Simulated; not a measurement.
## KNbO3: pressure series

The reference is KNbO$_{3}$ in the cubic perovskite structure (space group Pm-3m, No. 221; a = 3.9962 Å).

Cell and atoms are relaxed at each pressure.

Calculations: r2SCAN/PAW, no spin-orbit coupling.

```tsv
P (GPa)	V (Å³/atom)
-2.00	12.899
-1.00	12.830
0.90	12.706
2.10	12.631
4.49	12.487
9.01	12.239
15.01	11.944
22.51	11.622
30.01	11.340
```

Q: Fit a third-order Birch–Murnaghan equation of state.

A: Least squares on P(V) = (3B₀/2)[(V₀/V)^(7/3) − (V₀/V)^(5/3)]·[1 + (3/4)(B₀′ − 4)((V₀/V)^(2/3) − 1)] gives V₀ = 12.76 Å³/atom, B₀ = 195 GPa and B₀′ = 4.4.

Between the base and pressure 22.5 GPa the gap moves from 1.95 eV to 2.17 eV, a mean slope of 9.7 meV/GPa.

Load acts through the strain it causes; cell and atoms are relaxed under it. Stability against distortions was not tested. No other phases were tried under pressure. Many cubic perovskites are stable only at high temperature; tilts and polar distortions were not tested. This is not the structure that KNbO3 has at room temperature and ambient pressure.
